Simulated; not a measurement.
# Effect of x(V) = 0.75, 8 atoms, Pm-3m on NbN

Consider NbN in the rock salt structure (space group Fm-3m, No. 225; a = 4.4213 Å).

The other end (x = 1) is VN in the rock salt structure (space group Fm-3m, No. 225): 8.72 Å³/atom, gap zero.

Now apply this change: a fraction x = 0.75 of the Nb sites is given to V, ordered in a cell of 8 atoms (starting symmetry Pm-3m) and fully relaxed.

Method: PBE, PAW, cutoff 420 eV, no SOC. k-mesh 11×11×11 (Γ-centred); smearing 0.05 eV (Fermi–Dirac), for the changed cell.

| quantity | base | changed | shift |
|---|---|---|---|
| density | 8.22 g/cm³ | 6.70 g/cm³ | -1.52 g/cm³ |
| shortest interatomic distance | 2.211 Å | 2.107 Å | -0.104 Å |
| band gap | zero | zero | – |
| mixing energy (to 0.01 eV only: unlike meshes or grids) | – | +0.03 eV/atom | – |
| deviation of the volume from the linear (Vegard-type) interpolation | – | +1.2 % | – |
| mean first-shell distances | – | Nb–N 2.107 Å (end compound 2.211 Å), V–N 2.107 Å (end compound 2.058 Å) | – |

Final structure:

```xyz
8
Lattice="4.2132 0.0000 0.0000 0.0000 4.2132 0.0000 0.0000 0.0000 4.2132" Properties=species:S:1:pos:R:3 pbc="T T T"
N      0.0000     2.1066     2.1066
N      2.1066     2.1066     0.0000
N      0.0000     0.0000     0.0000
N      2.1066     0.0000     2.1066
V      2.1066     0.0000     0.0000
V      0.0000     0.0000     2.1066
Nb     2.1066     2.1066     2.1066
V      0.0000     2.1066     0.0000
```

Each cell is one ordered arrangement of few atoms, which overstates ordering effects compared with a random alloy. Stability against distortions was not tested. Starting moments died away, wholly or in part, for x(V) = 0.75, 8 atoms, Pm-3m and Nb → V; another magnetic solution may exist. The final runs are not spin-polarised.
